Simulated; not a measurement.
The parent structure is GaSb in the zinc blende structure (space group F-43m, No. 216; a = 6.2141 Å). Axes: x, y, z lie along the cube axes.

It is then changed as follows: biaxial strain −1.11 %, plane normal [111], relaxed out of plane (Cartesian); in-plane vectors clamped, the third vector and the atoms free.

Levels (PAW, earlier PAW set): PBE (420 eV, no spin-orbit coupling); r2SCAN (500 eV, no spin-orbit coupling).

The geometry is relaxed with PBE.

```
Item           Result
------------  -------
PBE pressure  0.8 GPa
PBE band gap     zero
```

**Question.** How does going to r2SCAN change the pressure and band gap?

**Answer.** The pressure drops by 1.9 GPa to -1.1 GPa; the band gap becomes 0.21 eV (PBE: zero).

Single points use the geometry relaxed with PBE. Their cutoffs differ, which shifts pressures a little. With Sb present, leaving out spin-orbit coupling can change the band edges. No phonon test of stability was made. The final runs are not spin-polarised. A zero or small gap of GaSb can be the functional's error rather than a property of the material.
